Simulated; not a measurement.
**Energy of rocksalt SiC (space group No. 225) less that of 3C-SiC, by level of theory**

No measured value is used here.

```json
[
 {"level (code)": "PBE", "value (meV/atom)": "…"},
 {"level (code)": "PBEsol", "value (meV/atom)": "655"},
 {"level (code)": "PBE-D3(BJ)", "value (meV/atom)": "660"},
 {"level (code)": "r²SCAN", "value (meV/atom)": "824"}
]
```

Fill in the missing entries.


- PBE, value (meV/atom): 737

Each level is taken at its own relaxed cell. The program's density-functional and Hartree–Fock values are scalar-relativistic unless marked +SOC, with PAW data made under PBE.
